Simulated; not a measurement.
# MgSe: alloy series

Consider MgSe in the rock salt structure (space group Fm-3m, No. 225; a = 5.472 Å).

The other end (x = 1) is CaSe in the rock salt structure (space group Fm-3m, No. 225): 26.12 Å³/atom, gap 2.52 eV.

Ca replaces a fraction x of Mg; each row is one arrangement (x, atoms in the cell, starting space group or random), fully relaxed.

Method: r2SCAN/PAW, no spin-orbit coupling.

Notes on the quantities. gap character: in this cell's own zone, which can be folded.

```json
[
 {"change": "base", "shortest interatomic distance": "2.736 Å", "band gap": "2.48 eV", "gap character": "–"},
 {"change": "x(Ca) = 0.333, 6 atoms, I4/mmm", "shortest interatomic distance": "2.670 Å", "band gap": "2.80 eV", "gap character": "indirect, Γ → X"},
 {"change": "x(Ca) = 0.5, 8 atoms, I4_1/amd", "shortest interatomic distance": "___", "band gap": "___", "gap character": "indirect, Γ → M"},
 {"change": "x(Ca) = 0.5, 8 atoms, Pmmn", "shortest interatomic distance": "2.719 Å", "band gap": "2.88 eV", "gap character": "indirect, Γ → X"},
 {"change": "x(Ca) = 0.5, 8 atoms, P4/nmm", "shortest interatomic distance": "2.649 Å", "band gap": "2.50 eV", "gap character": "direct at Γ"},
 {"change": "x(Ca) = 0.667, 6 atoms, I4/mmm", "shortest interatomic distance": "2.780 Å", "band gap": "2.62 eV", "gap character": "indirect, Γ → M"},
 {"change": "x(Ca) = 0.75, 8 atoms, Cmmm", "shortest interatomic distance": "2.836 Å", "band gap": "2.67 eV", "gap character": "direct at Γ"},
 {"change": "x(Ca) = 0.75, 8 atoms, Pmmm", "shortest interatomic distance": "2.817 Å", "band gap": "2.65 eV", "gap character": "indirect, Γ → X"}
]
```

Fill in the withheld entries from the trend.


- x(Ca) = 0.5, 8 atoms, I4_1/amd, shortest interatomic distance: 2.686 Å
- x(Ca) = 0.5, 8 atoms, I4_1/amd, band gap: 2.99 eV

These are small ordered cells, not random alloys; other orderings at the same x differ. Stability against distortions was not tested. k-point labels follow each cell's own Brillouin zone.
